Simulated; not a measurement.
Consider a 16-atom cell of (Al,In)As started in the zinc blende structure, site fractions Al 0.125, In 0.875, short-range order -0.14 in the first shell of the mixed sites (0 is random, a negative value favours unlike neighbours), space group F-43m at the end, an ordered arrangement that its symmetry holds. Its start:

```yaml
crystal:
  lattice:
    - [0.00000, 6.13239, 6.13239]
    - [6.13239, 0.00000, 6.13239]
    - [6.13239, 6.13239, 0.00000]
  atoms:
    - { symbol: In, position: [0.99729, 0.99729, 0.00271] }
    - { symbol: In, position: [0.00000, 0.00000, 0.50000] }
    - { symbol: In, position: [0.99729, 0.50271, 0.00271] }
    - { symbol: In, position: [0.99729, 0.50271, 0.49729] }
    - { symbol: In, position: [0.50271, 0.99729, 0.00271] }
    - { symbol: In, position: [0.50271, 0.99729, 0.49729] }
    - { symbol: Al, position: [0.50000, 0.50000, 0.00000] }
    - { symbol: In, position: [0.50271, 0.50271, 0.49729] }
    - { symbol: As, position: [0.12520, 0.12520, 0.12440] }
    - { symbol: As, position: [0.12520, 0.12520, 0.62520] }
    - { symbol: As, position: [0.14543, 0.61819, 0.11819] }
    - { symbol: As, position: [0.12520, 0.62440, 0.62520] }
    - { symbol: As, position: [0.61819, 0.14543, 0.11819] }
    - { symbol: As, position: [0.62440, 0.12520, 0.62520] }
    - { symbol: As, position: [0.61819, 0.61819, 0.11819] }
    - { symbol: As, position: [0.61819, 0.61819, 0.64543] }
```

The mixing enthalpy is taken against the end members in the zinc blende type, relaxed in the same cell and mesh.

Method: PBE (plane waves to 420 eV, PAW). Scalar-relativistic, without spin–orbit coupling; PBE gaps are too small against experiment. Its k-point mesh 4×4×4, Fermi–Dirac width 0.01 eV.

| end member | weight | volume per atom (Å³) | PBE gap (eV) |
|---|---|---|---|
| AlAs | 0.125 | 23.52 | 1.51 |
| InAs | 0.875 | 29.65 | 0.00 |

**Question.** Predict the alloy's volume, bond lengths, mixing enthalpy and gap.

**Answer.** 
| Item | Result |
|---|---|
| volume per atom | 28.75 Å³ |
| As–In bonds | 2.671 Å on average, from 2.652 to 2.691 (28) |
| Al–As bonds | 2.536 Å on average, from 2.536 to 2.536 (4) |
| mixing enthalpy per site of the mixed sublattice | 20 meV |
| departure of the mean lattice parameter from Vegard's line | under 0.15 %, inside the noise of the relaxations |
| PBE gap over the mesh and listed points off it | closed or nearly so |
